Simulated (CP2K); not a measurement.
# Several settings converged on PbI2 (P3m1, 3 atoms in the cell)

```xyz
3
Lattice="4.5828 0.0000 0.0000 -2.2914 3.9688 0.0000 0.0000 0.0000 7.0149" Properties=species:S:1:pos:R:3 pbc="T T T"
Pb     0.0000     0.0000     0.0500
I      0.0000     2.6459     1.8800
I      2.2914     1.3229     5.1349
```

Base method: PBE, GPW, DZVP-MOLOPT-SR-GTH basis, GTH-PBE potentials (GTH_POTENTIALS) run with CP2K 2026.2.

Base settings: CUTOFF = 400 Ry; REL_CUTOFF = 50 Ry; SMEAR/METHOD = FERMI_DIRAC; ELECTRONIC_TEMPERATURE = 116.05 K; KPOINTS/SCHEME = MONKHORST-PACK 2 2 2; GAMMA_CENTERED = T; XC_FUNCTIONAL = PBE; Pb/BASIS_SET = DZVP-MOLOPT-SR-GTH; Pb/POTENTIAL = GTH-PBE-q4; I/BASIS_SET = DZVP-MOLOPT-SR-GTH.

**The setting basis**

Level: DFT PBE, GPW, GTH-PBE potentials, taken from GTH_POTENTIALS for the MOLOPT-SR-GTH sets and from POTENTIAL_UZH for the MOLOPT-PBE-GTH sets.

Moved along: ADDED_MOS, Pb/BASIS_SET, I/BASIS_SET and the potential file, so differences between the two families of sets, the last step's among them, may not come from the basis alone.

The second cell is the first with its lattice scaled by 0.98.

The mesh stays at the base's, so the ladder's end is converged at best in this setting alone.

The sets are ordered by size and need not be nested.

Only quantities that move along the ladder and can be compared are tabulated; the gap is left out on so coarse a mesh.

```csv
basis (functions),energy of the compressed cell less the first (meV/atom),pressure (GPa),largest difference of a force vector from the last step's (eV/Å)
SZV-MOLOPT-SR-GTH (12),83.12,3.98,0.340
DZVP-MOLOPT-PBE-GTH-q4; DZVP-MOLOPT-PBE-GTH-q7 (39),53.03,2.30,0.021
DZVP-MOLOPT-SR-GTH (39),46.13,1.92,0.029
TZVP-MOLOPT-PBE-GTH-q4; TZVP-MOLOPT-PBE-GTH-q7 (51),51.21,2.20,0.040
TZVP-MOLOPT-SR-GTH (51),45.95,1.91,0.021
TZV2P-MOLOPT-SR-GTH (66),45.92,1.91,0.010
TZV2P-MOLOPT-PBE-GTH-q4; TZV2P-MOLOPT-PBE-GTH-q7 (87),49.03,2.08,0.000
```

Coarsest basis (functions) that holds the pressure within 0.5 GPa of the last step, with all finer ones: DZVP-MOLOPT-PBE-GTH-q4; DZVP-MOLOPT-PBE-GTH-q7 (39); the step before is off by 1.9 GPa.

Coarsest basis (functions) that holds the forces within 0.005 eV/Å: not settled: the last two steps still differ by 0.010 eV/Å, over half the tolerance, so the ladder does not show it.

Coarsest basis (functions) that holds the energy of the compressed cell less the first within 2 meV/atom: not settled: the last two steps still differ by 3.1 meV/atom, over half the tolerance, so the ladder does not show it.

**The setting rel cutoff**

The second cell is the first with its lattice scaled by 0.98.

The mesh stays at the base's, so the ladder's end is converged at best in this setting alone.

Only quantities that move along the ladder and can be compared are tabulated; the gap is left out on so coarse a mesh.

| REL_CUTOFF | energy of the compressed cell less the first (meV/atom) |
|---|---|
| 20 Ry | 47.35 |
| 30 Ry | 46.37 |
| 40 Ry | 46.12 |
| 50 Ry | 46.13 |
| 60 Ry | 46.12 |
| 80 Ry | 46.12 |
| 100 Ry | 46.12 |

Coarsest REL_CUTOFF that holds the energy of the compressed cell less the first within 0.5 meV/atom of the last step, with all finer ones: 30 Ry; the step before is off by 1.2 meV/atom.

On the base run: the starting cell has typed, rounded lattice constants, without a prior relaxation at this level. Its lattice was rescaled by up to half a per cent. One atom was moved a little off its site on purpose. Values carry the incompleteness of an atom-centred basis.

Left out of this page: 1 run of the series unsound by tests on forces, stress, charge or solver warnings.
